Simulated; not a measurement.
## Short convergence ladders for InSb (R3m, 2 atoms in the cell)

```xyz
2
Lattice="0.0000 3.2303 3.2303 3.2303 0.0000 3.2303 3.2303 3.2303 0.0000" Properties=species:S:1:pos:R:3 pbc="T T T"
In     0.0289     0.0289     0.0289
Sb     1.6151     1.6151     1.6151
```

Base method: LDA (PW92), default PAW files made with PBE (plane waves).

Base settings: basis.ecutwfc = 420 eV; kpoints.mp_grid.grid = 7 7 7; hamiltonian.xc = lda; hamiltonian.pseudopotentials = {kind: paw} (the program's default PAW files); scf.occupations.method = fermi_dirac; scf.occupations.width = 0.01 eV.

The count of work is k-points × plane waves × bands × iterations; it is no time. 

**The width of Fermi-Dirac smearing**

In this ladder: kpoints.mp_grid.grid = 12 12 12.

Narrow widths need finer meshes than wide ones, so the last steps can hold mesh noise.

Only quantities that move along the ladder and can be compared are tabulated; pressure and forces are left out, as mesh noise rules them at narrow widths.

```tsv
scf.occupations.width	free energy less the last step's (meV/atom)	energy extrapolated to zero width less the last step's (meV/atom)
1 eV	-575.44	183.69
0.5 eV	-74.31	47.68
0.3 eV	-12.50	10.19
0.2 eV	-2.85	2.23
0.1 eV	-0.25	0.14
0.05 eV	0.00	0.00
```

Widest scf.occupations.width that holds the energy extrapolated to zero width within 2 meV/atom of the last step, with all finer ones: 0.1 eV; the step before is off by 2.2 meV/atom.

Widest scf.occupations.width that holds the free energy within 5 meV/atom of the last step, with all finer ones: 0.2 eV; the step before is off by 13 meV/atom.

**The width of Methfessel-Paxton smearing**

In this ladder: kpoints.mp_grid.grid = 12 12 12; scf.occupations.method = methfessel_paxton.

Narrow widths need finer meshes than wide ones, so the last steps can hold mesh noise.

Only quantities that move along the ladder and can be compared are tabulated; pressure and forces are left out, as mesh noise rules them at narrow widths.

```csv
scf.occupations.width,free energy less the last step's (meV/atom)
0.5 eV,1.57
0.3 eV,0.28
0.2 eV,0.07
0.1 eV,0.02
0.05 eV,0.00
```

Widest scf.occupations.width that holds the free energy within 0.5 meV/atom of the last step, with all finer ones: 0.3 eV; the step before is off by 1.6 meV/atom.

**The mesh under tetrahedron occupations**

In this ladder: scf.occupations.method = tetrahedron; scf.occupations.width = default.

Only quantities that move along the ladder and can be compared are tabulated.

| kpoints.mp_grid.grid | free energy less the last step's (meV/atom) | pressure (GPa) | largest difference of a force vector from the last step's (eV/Å) | count of work / last |
|---|---|---|---|---|
| 4 4 4 | 79.44 | 0.33 | 0.028 | 0.015 |
| 5 5 5 | 29.69 | 0.00 | 0.014 | 0.021 |
| 6 6 6 | 12.48 | -0.12 | 0.008 | 0.036 |
| 7 7 7 | 5.74 | -0.16 | 0.004 | 0.049 |
| 9 9 9 | 1.48 | -0.18 | 0.002 | 0.095 |
| 11 11 11 | 0.46 | -0.19 | 0.001 | 0.16 |
| 13 13 13 | 0.16 | -0.19 | 0.000 | 0.26 |
| 17 17 17 | 0.02 | -0.19 | 0.000 | 0.55 |
| 21 21 21 | 0.00 | -0.19 | 0.000 | 1.0 |

Coarsest kpoints.mp_grid.grid that holds the free energy within 0.5 meV/atom of the last step, with all finer ones: 11 11 11, at 0.16 of the last step's count of work; the step before is off by 1.5 meV/atom.

Coarsest kpoints.mp_grid.grid that holds the forces within 0.02 eV/Å of the last step, with all finer ones: 5 5 5, at 0.021 of the last step's count of work; the step before is off by 0.028 eV/Å.

Coarsest kpoints.mp_grid.grid that holds the pressure within 0.2 GPa of the last step, with all finer ones: 5 5 5, at 0.021 of the last step's count of work; the step before is off by 0.52 GPa.

On the base run: the starting cell has typed, rounded lattice constants, without a prior relaxation at this level. Its lattice was rescaled by up to half a per cent. One atom was moved a little off its site on purpose. The program's pressure includes its estimate of the finite-basis (Pulay) stress. The run gives no clean gap (levels at the Fermi energy touch, overlap or are partly filled at this smearing), which alone does not show that the compound is a metal.

Left out of this page: 4 runs of the series outside the window shown, repeating another row's setting, or not comparable; 1 run of the series unsound by tests on forces, stress, charge or solver warnings.

Keys are those of the program.
